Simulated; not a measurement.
An ideal cubic perovskite cell is held by its symmetry; such compounds can tilt or shift off centre at room temperature. The starting structures come from a database of crystals and need not be the phases stable at ambient conditions.

 Where the default PAW files enter, the runs use the earlier of the program's two default sets.

# Evanescent states of CsGeBr3 (Pm-3m, cubic perovskite, not sure to be the ambient phase, 5 atoms a cell, 33.9 Å³ an atom) along the normal of (111)

Computed with r2SCAN (plane waves, PAW).

The gap is the functional's own, uncorrected, and κ follows it; spin-orbit coupling is left out. Mid-gap values are interpolated between the computed energies.

Energies count from the valence-band top; κ is the least over a 6×6 mesh across the current.

```
E (eV)  κ (1/Å)  where
------  -------  -----
0.025     0.020      Γ
0.075     0.032      Γ
0.125     0.040      Γ
0.175     0.045      Γ
0.225     0.049      Γ
0.275     0.051      Γ
0.325     0.052      Γ
0.375     0.052      Γ
0.425     0.050      Γ
0.475     0.048      Γ
0.525     0.044      Γ
0.575     0.038      Γ
0.625     0.029      Γ
0.675     0.011      Γ
```

Problem. How thick must the barrier be to attenuate the transmission by 10^4 when the electrodes' Fermi level lies at 0.025 eV, and what attenuation does that film give at 0.675 eV?

Solution. d = 4 ln 10 / (2 × 0.020) = 230.3 Å. At 0.675 eV it gives 4 × 0.011/0.020 = 2.2 decades.
